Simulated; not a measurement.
# A computed series for TiO2: response to strain

Start from TiO2 in the anatase structure (space group I4_1/amd, No. 141).

```yaml
crystal:
  lattice:
    - [-1.88487, 1.88487, 4.77774]
    - [1.88487, -1.88487, 4.77774]
    - [1.88487, 1.88487, -4.77774]
  atoms:
    - { symbol: Ti, position: [0.50000, 0.50000, 0.00000] }
    - { symbol: Ti, position: [0.25000, 0.75000, 0.50000] }
    - { symbol: O, position: [0.29253, 0.29253, 0.00000] }
    - { symbol: O, position: [0.04253, 0.54253, 0.50000] }
    - { symbol: O, position: [0.45747, 0.95747, 0.50000] }
    - { symbol: O, position: [0.70747, 0.70747, 0.00000] }
```

Cartesian axes are those of the cell as printed.

Strains are applied to the cell and any free atomic positions relax; under biaxial strain the out-of-plane vector relaxes too.

Method: PBEsol (PAW; 420 eV plane waves; spin-orbit coupling left out), earlier PAW set.

Notes on the quantities. energy relative to the base: free energy F; pressure: mean of the normal stresses, compression positive.

```json
[
 {"change": "base", "energy relative to the base": "0 meV/atom", "shortest interatomic distance": "3.644 bohr", "smallest direct gap": "2.44 eV", "band gap": "2.11 eV", "pressure": "0.00 GPa"},
 {"change": "biaxial strain −4.24 %, plane normal [001], relaxed out of plane", "energy relative to the base": "+35 meV/atom", "shortest interatomic distance": "3.552 bohr", "smallest direct gap": "2.84 eV", "band gap": "2.54 eV", "pressure": "7.52 GPa"},
 {"change": "biaxial strain −3.66 %, plane normal [001], relaxed out of plane", "energy relative to the base": "+26 meV/atom", "shortest interatomic distance": "3.564 bohr", "smallest direct gap": "2.78 eV", "band gap": "2.51 eV", "pressure": "6.49 GPa"},
 {"change": "biaxial strain +0.75 %, plane normal [001], relaxed out of plane", "energy relative to the base": "+1.1 meV/atom", "shortest interatomic distance": "3.663 bohr", "smallest direct gap": "2.40 eV", "band gap": "2.04 eV", "pressure": "-1.43 GPa"},
 {"change": "isotropic strain −5.69 %", "energy relative to the base": "+0.255 eV/atom", "shortest interatomic distance": "3.417 bohr", "smallest direct gap": "2.71 eV", "band gap": "2.24 eV", "pressure": "52.40 GPa"},
 {"change": "isotropic strain +0.20 %", "energy relative to the base": "+0.3 meV/atom", "shortest interatomic distance": "3.652 bohr", "smallest direct gap": "2.43 eV", "band gap": "2.11 eV", "pressure": "-1.20 GPa"},
 {"change": "uniaxial strain ε_zz = +5.33 %", "energy relative to the base": "+19 meV/atom", "shortest interatomic distance": "3.678 bohr", "smallest direct gap": "2.44 eV", "band gap": "2.24 eV", "pressure": "-8.23 GPa"},
 {"change": "tensor shear ε_xz = +3.65 %", "energy relative to the base": "[?]", "shortest interatomic distance": "[?]", "smallest direct gap": "[?]", "band gap": "[?]", "pressure": "[?]"},
 {"change": "tensor shear ε_xy = −3.20 %", "energy relative to the base": "+8.7 meV/atom", "shortest interatomic distance": "3.646 bohr", "smallest direct gap": "2.31 eV", "band gap": "2.07 eV", "pressure": "0.08 GPa"}
]
```

What belongs in the blanks?


- tensor shear ε_xz = +3.65 %, energy relative to the base: +8.8 meV/atom
- tensor shear ε_xz = +3.65 %, shortest interatomic distance: 3.634 bohr
- tensor shear ε_xz = +3.65 %, smallest direct gap: 2.46 eV
- tensor shear ε_xz = +3.65 %, band gap: 2.13 eV
- tensor shear ε_xz = +3.65 %, pressure: -0.39 GPa

Whether these cells are dynamically stable was not tested. All final runs are without spin polarisation.
